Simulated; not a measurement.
CO on the 1x1 (0001) surface of hcp Ti, one in a 1x1 cell, energies for each (7.5 Å²). Energies are against CO(g), without zero-point or thermal terms; each row is named by its start. No converged result for: 1 more start.

All values below come from PBE (plane waves to 420 eV, PAW).

Model: slab of 4 Ti atoms (6 atoms with the CO), 6.8 Å thick at the start under the adsorbate (thin: gaps and levels are the slab's own), 12x12x1 mesh, Fermi-Dirac 0.1 eV, dipole correction, 2 atoms held, the rest relaxed; each run with such symmetry as its start has; no spin, no spin-orbit, no U, no dispersion correction.

A negative adsorption energy means that the adsorbate is more stable on the surface than in its reference. Starts that drift may end in the same place. Heights count from the host atoms within 0.3 Å of the top one.

| starting site | E_ads (eV) | height (Å) | nearest host atom (Å) | bonded to | Δ work function (eV) | lateral drift (Å) |
|---|---|---|---|---|---|---|
| hollow Ti-Ti-Ti | -1.41 | 1.52 | Ti 2.28 | 3 Ti | 1.86 | 0.0 |
| hollow Ti-Ti-Ti over Ti at depth 2.2 Å | -1.37 | 1.56 | Ti 2.30 | 3 Ti | 1.82 | 0.0 |
| bridge Ti-Ti (span 2.9 Å) | -1.37 | 1.56 | Ti 2.27 | 3 Ti | 1.85 | 0.7 |
